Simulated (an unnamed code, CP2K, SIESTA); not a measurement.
Code comparison for NiSi2 (P1, 3 atoms in the cell)

Self-consistent single point, at a second geometry (atoms moved at random). First geometry:

```xyz
3
Lattice="0.0000 2.6690 2.6690 2.6690 0.0000 2.6690 2.6690 2.6690 0.0000" Properties=species:S:1:pos:R:3 pbc="T T T"
Si     1.3345     1.3345     1.3345
Si     4.0035     4.0035     4.0035
Ni     0.0000     0.0000     0.0000
```

Second geometry:
```xyz
3
Lattice="0.0000 2.6690 2.6690 2.6690 0.0000 2.6690 2.6690 2.6690 0.0000" Properties=species:S:1:pos:R:3 pbc="T T T"
Si     1.3219     1.3330     1.3383
Si     3.9579     4.0105     4.0113
Ni     0.0583    -0.0055    -0.0116
```

Shared settings, as the unnamed code writes them: kpoints.mp_grid.grid = 9 9 9; scf.occupations.method = gaussian; scf.occupations.width = 0.136 eV. Potentials and cutoffs stand in the table.

```
code                                                                                                                      model  ΔF from the first geometry (meV/atom)  pressure (GPa)  largest force (eV/Å)       cutoff
------  -----------------------------------------------------------------------------------------------------------------------  -------------------------------------  --------------  --------------------  -----------
unnamed                                                                                                  PBE, default PAW files                                   16.6           10.86                 1.039       420 eV
SIESTA  GGA PBE, numerical atomic orbitals DZP, PseudoDojo PBE standard norm-conserving potentials (rewritten from UPF to PSML)                                   17.9           10.60                 1.101  grid 400 Ry
CP2K                                                    PBE, GPW, DZVP-MOLOPT-SR-GTH basis, GTH-PBE potentials (GTH_POTENTIALS)                                   17.2           11.10                 1.048  grid 600 Ry
```

Size of the force on each atom (eV/Å): Sizes of forces hide their directions.

| code | Si1 | Si2 | Ni3 |
|---|---|---|---|
| unnamed code | 0.329 | 0.712 | 1.039 |
| SIESTA | 0.354 | 0.753 | 1.101 |
| CP2K | 0.336 | 0.726 | 1.048 |

On the unnamed code's run: spin polarisation is off.

The spread over the programs that give each value: ΔF from the first geometry within 1.3 meV/atom; pressure within 0.50 GPa; largest force within 0.062 eV/Å.

SIESTA and CP2K use small atom-centred bases, whose incompleteness enters pressures, forces and empty levels differently from a plane-wave cutoff. The unnamed code's pressure is given at a fixed set of plane waves, as the other plane-wave codes print theirs; with its correction for the finite basis it is 10.92 GPa.

The starting cell has typed, rounded lattice constants, without a prior relaxation at this level. Its lattice was rescaled by a random factor within 2.5 % of one. For this run, on top of that: atoms moved at random.

Left out of this page: FLEUR (not drawn, or without a comparable value).

Keys are those of the unnamed code.
